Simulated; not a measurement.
**Element substitutions in CdSe**

The parent structure is CdSe in the wurtzite structure (space group P6_3mc, No. 186; a = 4.3829 Å, c = 7.1547 Å).

Each row replaces one element on all its sites; cell and atoms are relaxed.

Calculations: PBE, no spin-orbit coupling, earlier PAW set.

```csv
case,volume per atom,band gap,space group
base,29.76 Å³,0.54 eV,P6_3mc (No. 186)
Se → Rh,24.32 Å³,zero,P6_3/mmc (No. 194)
Se → W,…,zero,P6_3/mmc (No. 194)
Cd → Si,…,…,P6_3mc (No. 186)
```

Problem. What belongs in the blanks?

Solution. 
- Se → W, volume per atom: 24.92 Å³
- Cd → Si, volume per atom: 26.67 Å³
- Cd → Si, band gap: 0.21 eV

With W present, leaving out spin-orbit coupling can change the bands near the Fermi level. Whether these cells are dynamically stable was not tested. As relaxed here, CdRh, CdW and SiSe are hypothetical phases, not in the database extracts checked. All final runs are without spin polarisation. All three substituted cells changed shape markedly on relaxing: CdRh and CdW left the wurtzite structure for a five-coordinate one of higher symmetry, and SiSe kept its space group but may have left the parent's structure type. CdRh has a high density of states at the Fermi level and may be magnetic at this level. The small gap of SiSe can change with the level of theory.
